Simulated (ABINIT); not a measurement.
Band structure of CsI (P1, 2 atoms in the cell).

```
CsI
1.0
    4.66521     0.00000     0.00000
    0.00000     4.66521     0.00000
    0.00000     0.00000     4.66521
Cs I
1 1
Direct
  0.99723   0.00291   0.00239
  0.50277   0.49710   0.49761
```

Computed with PBE, norm-conserving pseudopotentials (PseudoDojo nc-sr-05 PBE standard) (plane waves; ABINIT).

Settings: pseudos = [Cs.upf, I.upf]; ecut = 35 Ha; occopt = 1; ngkpt = 5 5 5; nshiftk = 1; shiftk = 0 0 0; potentials = PseudoDojo nc-sr-05 PBE standard; kptopt = 1; nstep = 60; tolvrs1 = 1e-11; diemac = 4; ndtset = 2; getden2 = 1.

The starting cell comes from a database of computed structures (which also holds hypothetical and non-ambient phases and stackings), without a prior relaxation at this level. Its atoms were displaced at random from the sites of space group no. 221. Spin-orbit coupling is off.

### Question
Predict the gap along the standard path and the places of the band edges.

### Answer
The gap along the path is 3.68 eV, from M to Γ; the smallest direct gap on it is 3.78 eV.

Levels in eV from the top of the valence band on the SCF mesh, bands 5 to 11:
```csv
point,5,6,7,8,9,10,11
Γ,-7.14,-0.06,-0.06,-0.06,3.72,4.32,4.32
X,-7.09,-1.37,-0.17,-0.17,5.26,6.26,6.49
M,-7.06,-0.77,-0.77,0.04,4.30,4.94,6.13
R,-7.35,-1.11,-1.11,-1.11,7.01,7.02,7.02
```
